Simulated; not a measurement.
Functionals compared on the (111) surface of C54 TiSi2 in its 1x1 cell (cut with top plane Si, bottom plane Si), outermost plane spacing 0.28 Å in the ideal cut (one of several cuts of this face), with 2 Si a cell over the bulk's ratio, in the program (plane waves, PAW). The structure was relaxed with PBE; the other rows are single points on it. Cutoff 420 eV (500 eV for r2SCAN).

Slab: 20 atoms, Si14Ti6, 11.5 Å thick at the start; k 8x8x1, smearing 0.1 eV, dipole-corrected; all atoms relaxed; start symmetry kept, larger cells not searched; no spin, no spin-orbit, no U. These notes are the PBE run's.

```csv
functional,work function of the top face (eV),rough cost of the single point
PBE,4.91,–
LDA,5.09,around 110 core-seconds (rough)
PBEsol,4.96,about 110 core-seconds (a rough figure)
RPBE,[?],around 110 core-seconds (rough)
r2SCAN,5.00,very roughly 2.9 core-minutes
```

Q: Fill in the missing entries.

A: 
- RPBE, work function of the top face (eV): 4.84

The program is a quantum-chemistry and plane-wave code.
